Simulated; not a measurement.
Consider a (10-10) superlattice of 4 layers of MgS and 4 of MgSe (both in the wurtzite type), in-plane lattice that of MgS; the cell holds Mg16S8Se8 (MgS and MgSe held in this type, which need not be the stable form). Offsets are the edge of MgSe less that of MgS.

Methods: PBE (plane waves to 420 eV, PAW); HSE06 (plane waves to 420 eV, PAW). Geometries and values that name no level are of the first. Scalar-relativistic, without spin–orbit coupling; PBE gaps are too small against experiment. Its k-point mesh 6×4×1, Fermi–Dirac width 0.01 eV. HSE06 ran on meshes of its own (5×3×3); its edges and gaps are taken over the mesh and over extra points off it, mostly where PBE has its edges.

Problem. Predict its period, gap and band alignment.

Solution. The period is 29.58 Å, the in-plane lattice vector comes out as 4.054 Å and the strain of bulk MgSe held on this lattice, in plane and along the normal is -4.77 and -5.41 %, then +5.39 %. The PBE gap of the superlattice over the mesh and listed points off it comes out as 2.61 eV, the valence offset, MgSe less MgS (PBE) is +0.75 eV and the valence offset, MgSe less MgS (HSE06 edges on the PBE line-up) comes out as +0.84 eV.
